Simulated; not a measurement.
Start of a relaxation of (ZnTe)6/(CdTe)6 zinc blende (001) superlattice on CdTe +2.0%:

```
CELL_PARAMETERS angstrom
      4.77337     0.00000     0.00000
      0.00000     4.77337     0.00000
      0.00000     0.00000    36.89924
ATOMIC_POSITIONS crystal
  Zn 0.00000 0.00000 0.00000
  Te 0.50000 0.00000 0.03913
  Zn 0.50000 0.50000 0.07827
  Te 0.00000 0.50000 0.11740
  Zn 0.00000 0.00000 0.15654
  Te 0.50000 0.00000 0.19567
  Zn 0.50000 0.50000 0.23481
  Te 0.00000 0.50000 0.27394
  Zn 0.00000 0.00000 0.31307
  Te 0.50000 0.00000 0.35221
  Zn 0.50000 0.50000 0.39134
  Te 0.00000 0.50000 0.43048
  Cd 0.00000 0.00000 0.47467
  Te 0.50000 0.00000 0.51887
  Cd 0.50000 0.50000 0.56307
  Te 0.00000 0.50000 0.60727
  Cd 0.00000 0.00000 0.65147
  Te 0.50000 0.00000 0.69567
  Cd 0.50000 0.50000 0.73987
  Te 0.00000 0.50000 0.78407
  Cd 0.00000 0.00000 0.82827
  Te 0.50000 0.00000 0.87247
  Cd 0.50000 0.50000 0.91667
  Te 0.00000 0.50000 0.96087
```

Level of theory: PBE (plane waves to 420 eV, PAW). No spin–orbit coupling. Its k-point mesh 5×5×1, Fermi–Dirac width 0.01 eV.

Held fixed: cell quantities a, b, angles; free forces relaxed under 0.02 eV/Å.

Question: What does it relax into, and how much energy is released?

Answer: The energy falls by 0.095 eV, and the end has space group P-4m2, which the start had and the run cannot lower.

```
CELL_PARAMETERS angstrom
      4.77337     0.00000     0.00000
      0.00000     4.77337     0.00000
      0.00000     0.00000    35.87137
ATOMIC_POSITIONS crystal
  Zn 0.00000 0.00000 0.00339
  Te 0.50000 0.00000 0.04191
  Zn 0.50000 0.50000 0.08034
  Te 0.00000 0.50000 0.11881
  Zn 0.00000 0.00000 0.15724
  Te 0.50000 0.00000 0.19567
  Zn 0.50000 0.50000 0.23410
  Te 0.00000 0.50000 0.27253
  Zn 0.00000 0.00000 0.31100
  Te 0.50000 0.00000 0.34943
  Zn 0.50000 0.50000 0.38795
  Te 0.00000 0.50000 0.42614
  Cd 0.00000 0.00000 0.47122
  Te 0.50000 0.00000 0.51607
  Cd 0.50000 0.50000 0.56097
  Te 0.00000 0.50000 0.60586
  Cd 0.00000 0.00000 0.65076
  Te 0.50000 0.00000 0.69567
  Cd 0.50000 0.50000 0.74058
  Te 0.00000 0.50000 0.78548
  Cd 0.00000 0.00000 0.83037
  Te 0.50000 0.00000 0.87527
  Cd 0.50000 0.50000 0.92012
  Te 0.00000 0.50000 0.96521
```
